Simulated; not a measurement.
**Stacking variants in WS2**

Start from WS₂ in the 2H-MoS2 type structure (space group P6_3/mmc, No. 194; a = 3.170 Å, c = 12.492 Å).

Each stacking is fully relaxed; shifts [u, v] are in units of the layer's in-plane vectors (at 120° in hexagonal layers), while a₁, a₂ are such vectors taken at 60°. The 180° turn is about an axis through the empty centre of a hexagon of the layer; after it, the shift (a₁+a₂)/3 puts S over S and 2(a₁+a₂)/3 puts W over W.

Level of theory: r2SCAN+rVV10 (plane waves to 500 eV, PAW, without spin-orbit coupling).

Before the change:

The band gap comes out as 1.13 eV.

Problem. The aim is a band gap between 1.44 eV and 1.54 eV. Which of these changes reaches it?
(A) two layers a cell, second turned by 180° and shifted by [0, 0], start P6_3/mmc
(B) two layers a cell, second shifted by (a₁+a₂)/3, start P-6m2
(C) two layers a cell, second turned by 180° and shifted by 2(a₁+a₂)/3, start P6_3/mmc
(D) two layers a cell, second turned by 180° and shifted by (a₁+a₂)/3, start P6_3/mmc

Solution. D, two layers a cell, second turned by 180° and shifted by (a₁+a₂)/3, start P6_3/mmc. It gives 1.48 eV; two layers a cell, second turned by 180° and shifted by [0, 0], start P6_3/mmc gives 1.13 eV; two layers a cell, second turned by 180° and shifted by 2(a₁+a₂)/3, start P6_3/mmc gives 1.22 eV; two layers a cell, second shifted by (a₁+a₂)/3, start P-6m2 gives 1.16 eV. Stacking A is the starting 2H structure itself. In D the facing S atoms sit directly over each other, and c grows to 13.61 Å. Changes not listed may reach the target too.

Spin-orbit coupling is missing from the scalar runs, and it is large for W. Each relaxation kept the symmetry of its starting cell; stability was not tested.

The program is a code for electronic structure.
